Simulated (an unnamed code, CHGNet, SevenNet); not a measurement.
# CaC6 (R-3m, No. 166): properties by level of theory

```json
[
 {"level (code)": "CHGNet-r²SCAN (CHGNet)", "lattice constant a (Å)": "4.326", "c axis length (Å)": "14.161", "enthalpy of formation (eV/atom)": "-0.131"},
 {"level (code)": "SevenNet-l3i5 (SevenNet)", "lattice constant a (Å)": "4.346", "c axis length (Å)": "13.516", "enthalpy of formation (eV/atom)": "-0.040"},
 {"level (code)": "LDA (unnamed code)", "lattice constant a (Å)": "4.300", "c axis length (Å)": "13.068", "enthalpy of formation (eV/atom)": "-0.131"},
 {"level (code)": "PBEsol (unnamed code)", "lattice constant a (Å)": "4.326", "c axis length (Å)": "13.278", "enthalpy of formation (eV/atom)": "-0.088"}
]
```

Caveats: the relaxation could not lower the start's symmetry, so the cell can be a saddle point above a distorted one (CHGNet-r²SCAN, SevenNet-l3i5, LDA, PBEsol). The unnamed code's density-functional and Hartree–Fock values are scalar-relativistic unless marked +SOC, with PAW data made under PBE.

The unnamed code is an electronic-structure program.
